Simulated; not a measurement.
Cell and atoms of amorphous Si₃₀N₄₀Mo:

```xyz
71
Lattice="9.3086 0.0000 0.0000 0.0000 9.3086 0.0000 0.0000 0.0000 9.3086" Properties=species:S:1:pos:R:3 pbc="T T T"
Si     8.8743     7.8209     4.2536
Si     0.7450     2.7172     7.1483
Si     5.3675     7.9517     8.2044
Si     7.0708     9.0770     6.2958
Si     5.5885     5.9716     0.8781
Si     8.5103     7.2007     9.0187
Si     6.8542     0.7568     3.6467
Si     3.4868     5.7219     8.6027
Si     4.2515     4.0229     4.5784
Si     4.1062     3.0204     0.5241
Si     1.1147     5.7994     7.4494
Si     2.6736     7.7378     0.5091
Si     1.7205     8.6962     3.1630
Si     1.9229     3.6709     2.8016
Si     6.4490     5.7119     3.3658
Si     3.4024     7.2817     6.1948
Si     8.6914     8.8972     1.7956
Si     1.5709     1.4068     0.6961
Si     7.0105     2.8718     6.5353
Si     0.7251     8.7670     6.7672
Si     8.3770     0.9024     8.6462
Si     5.9079     0.7705     1.1236
Si     4.5920     9.0314     4.1465
Si     9.0441     3.0783     4.1224
Si     6.5319     3.3566     2.4505
Si     3.7992     0.5873     8.1931
Si     3.6634     6.4740     3.1530
Si     8.6590     5.6733     2.3276
Si     7.0690     6.0002     7.4701
Si     2.3796     1.6106     5.0667
N      1.6407     7.2683     6.4183
N      8.9516     7.1299     1.3643
N      3.9888     5.7881     6.9447
N      3.9384     2.3254     8.2116
N      7.6094     0.4926     0.8239
N      2.9084     0.2716     4.1202
N      7.1121     4.9203     1.8074
N      5.7889     4.1813     3.8226
N      6.4947     4.4024     7.2244
N      8.6398     3.0812     5.8454
N      7.9494     8.8513     3.2793
N      4.1073     7.3297     4.5951
N      0.3562     2.0608     8.8183
N      1.4640     1.1330     6.4942
N      9.1579     8.6747     8.3367
N      6.7029     6.7877     9.0898
N      1.9228     6.3378     8.9665
N      0.3163     4.3475     2.7979
N      1.3673     2.5391     4.0257
N      6.4551     7.5440     6.8383
N      0.8864     0.4044     1.9684
N      4.0481     8.6174     7.0694
N      8.6602     8.6141     5.7374
N      8.0141     6.2758     3.8866
N      2.5550     2.7619     1.3738
N      5.5876     2.4942     1.2902
N      3.7317     2.6185     5.3727
N      7.6402     2.3092     3.2928
N      2.5473     0.1160     9.3079
N      5.2523     6.5474     2.4609
N      8.7555     5.9998     7.8014
N      5.4378     0.2875     2.7064
N      3.1249     4.8082     3.4516
N      5.9843     0.3576     5.0870
N      4.4840     4.6707     0.2426
N      5.2815     0.1715     9.0097
N      4.2847     7.0977     0.0427
N      2.6033     7.4989     2.2328
N      1.6032     4.1848     7.2094
N      7.3540     1.2411     7.3000
Mo     4.5405     3.7945     6.9394
```

All values below come from PBE, scalar-relativistic without spin-orbit coupling or spin polarisation (plane waves to 420 eV, PAW). The usual formal charges leave 6 electrons over, so the level spacing at the Fermi energy parts defect or band states and needn't be the band gap.

The cell was made by melting and quenching with the CHGNet potential and then relaxed with DFT. N atoms were pushed apart under 1.9 Å during the dynamics, to hinder bonds among them. The hot cell started wider than the set density and was brought back towards it in steps. It is the lowest in DFT energy of 2 quenches. It is a model cell: composition and starting density were chosen by hand, and all elements were melted together. No dispersion term was used. Its density started from a set value of 3.09 and ended at 3.09 g/cm³. Cooling (nominally 380 K/ps over its main leg) ran many orders faster than in experiment, which tends to leave more defects and strain. A cell of this size samples the disorder only roughly. The volume was free in the relaxation, at fixed shape. Stress components on the final sampling reach 5.3 GPa. On a 2×2×2 Γ-centred mesh force components of up to 0.17 eV/Å stay, since the relaxation ran on the zone centre alone.

Bonds are counted up to Si-Si 2.60 Å, Si-N 2.18 Å, Si-Mo 2.74 Å, N-N 1.70 Å, N-Mo 2.48 Å, Mo-Mo 3.04 Å. Two cations that share two anions don't count as bonded, nor two that share one unless they lie closer than Si-Si 2.38 Å, Si-Mo 2.66 Å, Mo-Mo 2.95 Å.

**Question.** Give the coordination numbers, mean bond lengths and angles.

**Answer.** 
```
Item                                                                                                            Value
---------------------------------  ----------------------------------------------------------------------------------
Mean coordination of Si by anions  3.93 (4 with 3, 24 with 4, 2 with 5); 3 close contacts or bonds to cations besides
Mean coordination of N                                                           3.05 (1 with 2, 36 with 3, 3 with 4)
Mean coordination of Mo by anions                       4.00 (1 with 4); 1 close contacts or bonds to cations besides
Mean Si-N bond                                                                  1.768 Å (spread 0.062 Å, 118 counted)
Mean N-Mo bond                                                                    2.072 Å (spread 0.030 Å, 4 counted)
Mean Si-Si bond                                                                   2.569 Å (spread 0.000 Å, 1 counted)
Bond angle at Si                                                                            mean 108.7°, spread 14.3°
Bond angle at N                                                                             mean 116.0°, spread 17.1°
Bond angle at Mo                                                                            mean 102.2°, spread 25.9°
```

**Question.** Which Si and N atoms depart from the most common coordination of their element, if bonds to cations count as well as those to anions?

**Answer.** Si3 has 5 (N66 1.73 Å, N50 1.79 Å, N67 1.79 Å, N52 1.86 Å, N46 1.98 Å); Si5 has 5 (N60 1.72 Å, N46 1.76 Å, N65 1.82 Å, N67 1.91 Å, N37 2.07 Å); Si19 has 3 (N39 1.76 Å, N40 1.78 Å, N70 1.83 Å); N37 has 4 (Si25 1.79 Å, Si28 1.80 Å, Si15 1.87 Å, Si5 2.07 Å); N46 has 4 (Si5 1.76 Å, Si29 1.84 Å, Si6 1.86 Å, Si3 1.98 Å); N67 has 4 (Si8 1.76 Å, Si3 1.79 Å, Si12 1.80 Å, Si5 1.91 Å); N69 has 2 (Si2 1.70 Å, Si11 1.70 Å).

**Question.** What Bader charges do the atoms carry, from a run on the zone centre alone?

**Answer.** Means (range): Si +2.98 e (+2.32 to +3.14), N -2.27 e (-2.39 to -1.97), Mo +1.48 e (+1.48 to +1.48).
```tsv
atom	charge (e)
Si1	+2.32
Si2	+2.98
Si3	+3.08
Si4	+3.09
Si5	+3.08
Si6	+3.08
Si7	+3.09
Si8	+3.04
Si9	+2.55
Si10	+3.09
Si11	+3.08
Si12	+3.07
Si13	+2.34
Si14	+3.07
Si15	+3.03
Si16	+3.10
Si17	+3.11
Si18	+3.06
Si19	+2.34
Si20	+3.05
Si21	+3.10
Si22	+3.14
Si23	+3.06
Si24	+3.01
Si25	+3.08
Si26	+3.09
Si27	+3.10
Si28	+3.07
Si29	+3.06
Si30	+3.12
N31	-2.27
N32	-2.31
N33	-2.01
N34	-1.97
N35	-2.34
N36	-2.31
N37	-2.32
N38	-2.33
N39	-2.03
N40	-2.20
N41	-2.39
N42	-2.29
N43	-2.29
N44	-2.27
N45	-2.31
N46	-2.33
N47	-2.30
N48	-2.25
N49	-2.31
N50	-2.29
N51	-2.32
N52	-2.30
N53	-2.33
N54	-2.30
N55	-2.28
N56	-2.33
N57	-2.02
N58	-2.30
N59	-2.32
N60	-2.33
N61	-2.34
N62	-2.31
N63	-2.32
N64	-2.30
N65	-2.29
N66	-2.32
N67	-2.37
N68	-2.33
N69	-2.13
N70	-2.27
Mo71	+1.48
```
